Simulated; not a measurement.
The parent structure is HfN in the rock salt structure (space group Fm-3m, No. 225; a = 4.502 Å). Axes: x, y, z lie along the cube axes.

Method: PBEsol, PAW, 420 eV (no SOC).

For the base:

The shortest interatomic distance is 2.251 Å.

It is then changed as follows: uniaxial strain ε_xx = −2.66 %, all other strain components held at zero; the atoms relax in the strained cell.

Q: What does the calculation give for the energy relative to the base after the change?

A: The energy goes up by 17 meV/atom.

Without a gap, meshes like the base's 18×18×18 leave anisotropic stresses uncertain by several tenths of a GPa, and small strain energies with them. No phonon test of stability was made. All final runs are without spin polarisation. An odd electron count without spin: HfN.
